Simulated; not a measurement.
The reference is LaWN₃ (space group P4mm, No. 99; a = 3.9345 Å, c = 4.1355 Å; a cell from a computed database, its experimental status unchecked). Axes: x, y, z lie along a, b, c of the conventional cell.

The change: tensor shear ε_yz = −2.26 % (engineering shear γ = -0.0452), atoms relaxed at fixed cell.

Levels (PAW): PBEsol (420 eV, without spin-orbit coupling); PBEsol+SOC (420 eV, with spin-orbit coupling).

The geometry is relaxed with PBEsol.

* **PBEsol pressure**: 0.8 GPa

Question: What does PBEsol+SOC give at this geometry for the pressure?

Answer: The pressure drops by 0.3 GPa, from 0.8 GPa to 0.5 GPa.

Single points use the geometry relaxed with PBEsol. Differences between runs with and without spin-orbit coupling are approximate. The cells carry an imposed strain or load. Whether these cells are dynamically stable was not tested. The runs without spin-orbit coupling are not spin-polarised.
